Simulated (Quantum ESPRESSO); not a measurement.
A self-consistent single point of InN (P6_3mc, 8 atoms in the cell) with Quantum ESPRESSO.

Method: PBE, GBRV 1.5 ultrasoft (PBE) pseudopotentials (plane waves; Quantum ESPRESSO 7.5).

```xyz
8
Lattice="3.4295 0.0000 0.0000 -1.7148 2.9701 0.0000 0.0000 0.0000 11.2274" Properties=species:S:1:pos:R:3 pbc="T T T"
In     0.0000     0.0000     0.0000
In     0.0000     0.0000     5.6137
In     1.7148     0.9900     8.4225
In     0.0000     1.9800     2.8089
N      0.0000     0.0000     9.1184
N      0.0000     0.0000     3.5047
N      1.7148     0.9900     6.3243
N      0.0000     1.9800     0.7106
```

Reference input (self-consistent single point, DFT, PBE, plane waves, GBRV 1.5 ultrasoft (PBE) pseudopotentials): ecutwfc = 40 Ry; ecutrho = 200 Ry; occupations = smearing; smearing = cold; degauss = 0.0073499 Ry; potentials = {In: in_pbe_v1.4.uspp.F.UPF, N: n_pbe_v1.2.uspp.F.UPF}; K_POINTS = automatic 9 9 3 0 0 0; conv_thr = 1e-11 Ry. This run's input differs from it in these lines:

```diff
@@ -34,3 +34,3 @@
 K_POINTS automatic
-9 9 3  0 0 0
+11 11 3  0 0 0
 CELL_PARAMETERS angstrom
```

Log, with long lists cut:

```
     Self-consistent Calculation

     iteration #  1     ecut=    40.00 Ry     beta= 0.70

     total energy              =    -609.98483824 Ry
     estimated scf accuracy    <       8.88018276 Ry

     iteration #  2     ecut=    40.00 Ry     beta= 0.70

     total energy              =    -612.94060145 Ry
     estimated scf accuracy    <       6.80302269 Ry

     iteration #  3     ecut=    40.00 Ry     beta= 0.70

     WARNING: integrated charge=    72.00004331, expected=    72.00000000

     total energy              =    -614.32350087 Ry
     estimated scf accuracy    <       0.19711503 Ry

   [... 8 blocks of this kind left out ...]

     iteration # 12     ecut=    40.00 Ry     beta= 0.70

     total energy              =    -614.35949733 Ry
     estimated scf accuracy    <          5.7E-11 Ry

     iteration # 13     ecut=    40.00 Ry     beta= 0.70
     End of self-consistent calculation

     the Fermi energy is    10.8466 ev

!    total energy              =    -614.35949733 Ry
     estimated scf accuracy    <          8.0E-12 Ry
     smearing contrib. (-TS)   =       0.00012723 Ry
     internal energy E=F+TS    =    -614.35962456 Ry

     convergence has been achieved in  13 iterations

     Forces acting on atoms (cartesian axes, Ry/au):

     atom    1 type  1   force =    -0.00000000   -0.00000000    0.00177796
     atom    2 type  1   force =     0.00000000   -0.00000000    0.00177796
     atom    3 type  1   force =     0.00000000    0.00000000   -0.00055617
     atom    4 type  1   force =     0.00000000    0.00000000   -0.00055617
     atom    5 type  2   force =     0.00000000    0.00000000    0.00354133
   [... lines left out ...]

     Total force =     0.008798     Total SCF correction =     0.000004

          total   stress  (Ry/bohr**3)                   (kbar)     P=      169.10
   0.00117193   0.00000000   0.00000000          172.40        0.00        0.00
   0.00000000   0.00117193   0.00000000            0.00      172.40        0.00
   0.00000000   0.00000000   0.00110476            0.00        0.00      162.52

   JOB DONE.
```

The run converged in 13 iterations. Against the reference run the free energy falls by 11.2 meV/atom, the pressure goes from 17.11 to 16.91 GPa and the largest force moves little (0.123 to 0.122 eV/Å). Neither the fall in energy nor the change in pressure is a measure of k-mesh convergence: the reference run's SCF cycle jumped between two solutions, near -8358.786 and -8358.697 eV, and ended on the higher one, with its Fermi energy at 11.35 eV against 10.85 eV here. The reference run's log warns repeatedly of an integrated charge near 72.008 where 72 is expected: its Fermi level was misplaced and gave slightly too many electrons, so its higher energy is a numerical artefact. The full log also holds: “WARNING: integrated charge=    72.00004331, expected=    72.00000000”.

The starting cell was generated: these elements placed on a structure prototype, without a prior relaxation; it need not be a known phase or ordering of this composition. Its lattice was rescaled by a random factor within 2.5 % of one. With a pressure of about 17 GPa the cell is away from its equilibrium volume at this level. The run gives no clean gap (levels at the Fermi energy touch, overlap or are partly filled at this smearing), which alone does not show that the compound is a metal.

Cost on one core of a shared machine: roughly 2 min.
